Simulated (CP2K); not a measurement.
Worked example: self-consistent single point of Mg₂Ge (Fm-3m, 3 atoms in the cell) in CP2K.

Method of the run: CP2K with PBEsol, GPW, DZVP-MOLOPT-SR-GTH basis, GTH-PBE potentials (GTH_POTENTIALS).

```
CELL_PARAMETERS angstrom
      4.50327     0.00000     0.00000
      2.25164     3.89995     0.00000
      2.25164     1.29998     3.67691
ATOMIC_POSITIONS crystal
  Mg 0.75000 0.75000 0.75000
  Mg 0.25000 0.25000 0.25000
  Ge 0.00000 0.00000 0.00000
```

Reference input (self-consistent single point, DFT LDA (Pade form), GPW, DZVP-MOLOPT-SR-GTH basis, GTH-PADE potentials (GTH_POTENTIALS)): CUTOFF = 1000 Ry; REL_CUTOFF = 50 Ry; SMEAR/METHOD = GAUSSIAN; SIGMA = 0.05 eV; KPOINTS/SCHEME = MONKHORST-PACK 9 9 9; XC_FUNCTIONAL = PADE; Mg/BASIS_SET = DZVP-MOLOPT-SR-GTH; Mg/POTENTIAL = GTH-PADE-q10; Ge/BASIS_SET = DZVP-MOLOPT-SR-GTH; Ge/POTENTIAL = GTH-PADE-q4; METHOD = GPW; EPS_DEFAULT = 1e-10. This run's input differs from it in these lines:

```diff
@@ -42,3 +42,6 @@
     &XC
-      &XC_FUNCTIONAL PADE
+      &XC_FUNCTIONAL
+        &PBE
+          PARAMETRIZATION PBESOL
+        &END PBE
       &END XC_FUNCTIONAL
@@ -74,3 +77,3 @@
       BASIS_SET DZVP-MOLOPT-SR-GTH
-      POTENTIAL GTH-PADE-q10
+      POTENTIAL GTH-PBE-q10
     &END KIND
@@ -78,3 +81,3 @@
       BASIS_SET DZVP-MOLOPT-SR-GTH
-      POTENTIAL GTH-PADE-q4
+      POTENTIAL GTH-PBE-q4
     &END KIND
```

The program printed (abridged):

```
 SCF WAVEFUNCTION OPTIMIZATION

  Step     Update method      Time    Convergence         Total energy    Change
     1 NoMix/Diag. 0.40E+00      -     1.68283954      -130.5662607701 -1.31E+02
     2 Broy./Diag. 0.40E+00      -     0.09484359      -130.2752168685  2.91E-01
     3 Broy./Diag. 0.40E+00      -     0.06060198      -130.2119820580  6.32E-02
     4 Broy./Diag. 0.40E+00      -     0.00334320      -130.2171512588 -5.17E-03
     5 Broy./Diag. 0.40E+00      -     0.00060137      -130.2192324869 -2.08E-03
     6 Broy./Diag. 0.40E+00      -     0.00012765      -130.2123675771  6.86E-03
     7 Broy./Diag. 0.40E+00      -     0.00000590      -130.2104178812  1.95E-03
     8 Broy./Diag. 0.40E+00      -     0.00000326      -130.2104479418 -3.01E-05
     9 Broy./Diag. 0.40E+00      -     0.00000005      -130.2104621485 -1.42E-05
  *** SCF run converged in     9 steps ***

  Overlap energy of the core charge distribution:               0.00000000000000
  Self energy of the core charge distribution:               -301.05177461645673
  Core Hamiltonian energy:                                     88.38594729228356
  Hartree energy:                                             100.55855927863426
  Exchange-correlation energy:                                -18.10319410299735
  Smearing free energy correction:                             -0.00000000000074
  Fermi energy:                                                 0.20385071837186

  Total energy:                                              -130.21046214853698
  Total energy (extrapolated to sigma->0):                   -130.21046214853661

                     Mulliken Population Analysis

   [... lines left out ...]

 STRESS| Analytical stress tensor [bar]
 STRESS|                        x                   y                   z
 STRESS|      x        2.74079853456E+04   1.02435611452E+03   7.24328975933E+02
 STRESS|      y        1.02435611452E+03   2.62250431339E+04   4.18217480999E+02
 STRESS|      z        7.24328975933E+02   4.18217480999E+02   2.59293663309E+04
 STRESS| 1/3 Trace                                             2.65207982701E+04
```

The run converged in 9 iterations. Against the reference run the pressure goes from -0.57 to 2.65 GPa, and the gap on the mesh goes from 0.428 to 0.408 eV. The 9 × 9 × 9 mesh misses the X point, where the conduction band has its minimum, so both gaps are too wide. By symmetry the forces are zero and the stress is isotropic: the largest force of 0.004 eV/Å (0.000 in the reference run), the off-diagonal stresses and the unequal diagonal ones are numerical noise.

The starting cell comes from a database of computed structures (which also holds hypothetical and non-ambient phases and stackings), without a prior relaxation at this level. Values carry the incompleteness of an atom-centred basis. The potentials were made for another functional than the one used.
